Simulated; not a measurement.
Consider V2O3 in the corundum structure (space group R-3c, No. 167; ferromagnetic).

```
V2O3
1.0
    2.38725     1.37828     4.74293
   -2.38725     1.37828     4.74293
    0.00000    -2.75656     4.74293
V O
4 6
Cartesian
  0.00000   0.00000   9.39482
  0.00000   0.00000  11.94838
  0.00000   0.00000   4.83398
  0.00000   0.00000   2.28042
  0.83219  -1.37828   5.92867
 -0.83219   1.37828   8.30014
  1.60972   0.03156   8.30014
 -1.60972  -0.03156   5.92867
  0.77753   1.40984   5.92867
 -0.77753  -1.40984   8.30014
```

Calculations: Kohn–Sham DFT with the PBEsol functional, run with PAW and 420 eV plane waves, no spin-orbit coupling.

Before the change:

```
Item                  Result
-------------------  -------
Lattice parameter a  4.775 Å
c/a ratio              2.980
```

One thing is altered: full substitution V → Ag, then cell and atoms are relaxed.

Tabulated Pauling electronegativity and covalent radius: V 1.63, 1.53 Å; Ag 1.93, 1.45 Å.

Question: Estimate the effect on the lattice parameter a and c/a ratio.

Answer: The lattice parameter a goes up by 0.6047 Å (4.775 Å → 5.379 Å); the c/a ratio drops by 0.259 (2.980 → 2.721).

The magnetic state is the one reached from the starting moments; the real material's order can differ, and small cells can't hold many antiferromagnetic ones. Whether these cells are dynamically stable was not tested. As relaxed here, Ag2O3 is a hypothetical phase, not in the database extracts checked. No Hubbard U is applied, and correlation can decide whether such a compound is a metal. The base started in P-1 and relaxed to R-3c at this level. Spin-polarised in the final run: base; the other runs are not.
